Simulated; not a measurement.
Sensitivity of a calculation on GaSe (R3m, 4 atoms in the cell) to its settings

```yaml
crystal:
  lattice:
    - [1.84237, 1.06369, 8.49840]
    - [-1.84237, 1.06369, 8.49840]
    - [0.00000, -2.12738, 8.49840]
  atoms:
    - { symbol: Ga, position: [0.95319, 0.95319, 0.95319] }
    - { symbol: Ga, position: [0.04646, 0.04646, 0.04646] }
    - { symbol: Se, position: [0.24233, 0.24233, 0.24233] }
    - { symbol: Se, position: [0.42403, 0.42403, 0.42403] }
```

Base run A: the program with PBE0, default PAW files made with PBE, self-consistent single point.

Its settings: basis.ecutwfc = 30.9 Ry; kpoints.mp_grid.grid = 4 4 4; hamiltonian.xc = pbe0; hamiltonian.pseudopotentials = {kind: paw} (the program's default PAW files); scf.occupations.method = fixed.

The starting cell comes from a database of computed structures (which also holds hypothetical and non-ambient phases and stackings), without a prior relaxation at this level. Its lattice was rescaled by a random factor within 2.5 % of one. In the base run, with a pressure of about 5 GPa the cell is away from its equilibrium volume at this level. The program's pressure includes its estimate of the finite-basis (Pulay) stress.

ΔF is the free energy per atom less that of run A. A dash stands where there is no value to compare (another energy zero or no entropy term, no result, no spin, no clean gap, or a mesh too coarse for one). Total energies depend on the potentials, the functional and any Hubbard or dispersion term, so they are compared only between runs that share all of them.

Runs D sample the zone with one or two k-points, far too few for so small a cell.

Run A gave: pressure (GPa) 5.30; largest force (eV/Å) 0.612; gap on the mesh (eV) 3.103; k-points 13.

Runs:
- B: hamiltonian.xc: pbe0 → pbesol [PBEsol]
- C: hamiltonian.xc: pbe0 → hse06 [HSE06]
- D: kpoints.mp_grid.grid: 4 4 4 → 2 2 2; kpoints.mp_grid.shift: default → 0.5 0.5 0.5
- E: scf.convergence.dr2_threshold: default (1e-07 eV) → 1e-08 eV
- F: scf.mixing.algorithm: default (the program chose MSR1) → anderson; scf.mixing.beta: default → 1
- G: scf.exx.singularity: default → gygi_baldereschi
- H: scf.self_checks: default → high

Problem. What does run C change against A?

Solution. The pressure goes from 5.30 to 5.42 GPa, the largest force goes from 0.612 to 0.626 eV/Å and the gap on the mesh goes from 3.103 to 2.424 eV.

Problem. What does run D change against A?

Solution. The free energy rises by 444 meV/atom, the pressure goes from 5.30 to 8.70 GPa, the largest force goes from 0.612 to 0.579 eV/Å and the gap on the mesh goes from 3.103 to 3.755 eV.

Problem. What does run B change against A?

Solution. The pressure goes from 5.30 to 4.28 GPa, the largest force goes from 0.612 to 0.647 eV/Å and the gap on the mesh goes from 3.103 to 1.573 eV.

| run | ΔF (meV/atom) | pressure (GPa) | largest force (eV/Å) | gap on the mesh (eV) | k-points |
|---|---|---|---|---|---|
| A | 0.00 | 5.30 | 0.612 | 3.103 | 13 |
| B | – | 4.28 | 0.647 | 1.573 | 13 |
| C | – | 5.42 | 0.626 | 2.424 | 13 |
| D | 444.2 | 8.70 | 0.579 | 3.755 | 2 |
| E | 0.00 | 5.30 | 0.612 | 3.103 | 13 |
| F | 0.00 | 5.30 | 0.612 | 3.103 | 13 |
| G | – | 5.25 | 0.610 | 3.102 | 13 |
| H | 0.00 | 5.30 | 0.612 | 3.103 | 13 |

Keys are those of the program.
